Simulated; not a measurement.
## How far PBE and r2SCAN part for KF, 5 layers

Base system: KF in the rock salt structure (space group Fm-3m, No. 225; a = 5.421 Å). Axes: x, y, z lie along the cube axes.

(Cell as relaxed with PBE.)

Levels (PAW): PBE (420 eV, spin-orbit coupling left out); r2SCAN (500 eV, spin-orbit coupling left out).

Each level relaxes its own structure.

```tsv
base	PBE	r2SCAN
volume per atom	19.91 Å³	18.80 Å³
lattice parameter a	542.1 pm	531.8 pm
band gap	5.96 eV	6.91 eV
```

Perturbation: a free-standing slab of 5 layers (10 atoms, 2 a layer) is cut normal to the z axis, with 15 Å of vacuum and the in-plane cell held at bulk.

| quantity | PBE | r2SCAN |
|---|---|---|
| shift of the gap caused by the change | -0.77 eV | -0.85 eV |
| band gap | 5.19 eV | 6.06 eV |
| excess energy per area of both faces (slab less bulk energy over the cell's area: twice a surface energy) | 0.36 J/m² | 0.46 J/m² |
| shortest interatomic distance | 267.5 pm | 262.7 pm |
| gap character | direct at Γ | direct at Γ |

PBE's shift of the gap caused by the change lies 0.08 eV above r2SCAN's; PBE's band gap lies 0.87 eV below r2SCAN's; PBE's excess energy per area of both faces lies 0.10 J/m² below r2SCAN's; PBE's shortest interatomic distance lies 4.85 pm above r2SCAN's (1.8 %); the two agree on the gap character. Neither level is exact; r2SCAN is the comparison here, not a measurement.

The excess energy carries the mismatch between the slab's and the bulk's meshes. No phonon test of stability was made. k-point labels follow each cell's own Brillouin zone.
